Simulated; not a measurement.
Results of Hartree–Fock (plane waves, PAW) for K2PtCl6 (Fm-3m, No. 225, 9 atoms in the cell; start COD 2105524).

Run with plane-wave cutoff 460 eV, 4×4×4 k mesh, Fermi–Dirac smearing 0.01 eV, scalar-relativistic PAW data made under PBE.

Cell (measured lattice):

K2PtCl6 has the cubic space group Fm-3m (No. 225), Pearson symbol cF36. Conventional cell: a = b = c = 9.7430 Å, α = β = γ = 90.00°. Pt on 4a sees 6 Cl at 2.313 Å (octahedral). K on 8c has 12 Cl at 3.447 Å (cuboctahedral). Cl on 24e is surrounded by 1 Pt at 2.313 Å and 4 K at 3.447 Å (square pyramidal). (Neighbours: up to the widest gap in distance over summed covalent radii, below 1.35, at either atom; cation-cation and far metal-metal contacts left out.)
(The calculation used a cell of 9 atoms; values per cell refer to that cell.)

Problem. What does this level give for the band gap, smallest direct gap on the k points sampled and direct gap at Γ?

Solution. 
* **band gap**: 10.63 eV (on the SCF k mesh)
* **smallest direct gap on the k points sampled**: 10.66 eV
* **direct gap at Γ**: 12.13 eV

Note: the file's cell can be that of a phase stable at another temperature; cell and atoms aren't relaxed at this level (largest force component 0.03 eV/Å, pressure 3.1 GPa).

Spin–orbit coupling is not included.

The computed numbers hold no vibrational or temperature effects.

The result took around 5 core-minutes (rough).

The program is a first-principles code.
